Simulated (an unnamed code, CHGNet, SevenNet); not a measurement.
**Ti₂Ga (P6₃/mmc, No. 194): properties by level of theory**

| level (code) | equilibrium lattice constant a (Å) | lattice parameter c (Å) |
|---|---|---|
| CHGNet-r²SCAN | 4.523 | 5.474 |
| SevenNet-0 | 4.515 | 5.535 |
| SevenNet-l3i5 | 4.531 | 5.474 |
| LDA (unnamed code) | 4.434 | 5.307 |
| PBE (unnamed code) | ? | 5.466 |
| PBEsol (unnamed code) | ? | ? |

Problem. What belongs in the gaps?

Solution. 
- PBE (unnamed code), equilibrium lattice constant a (Å): 4.535
- PBEsol (unnamed code), equilibrium lattice constant a (Å): 4.480
- PBEsol (unnamed code), lattice parameter c (Å): 5.383

The unnamed code's density-functional and Hartree–Fock values are scalar-relativistic unless marked +SOC, with PAW data made under PBE.

Computed values are for the static lattice.
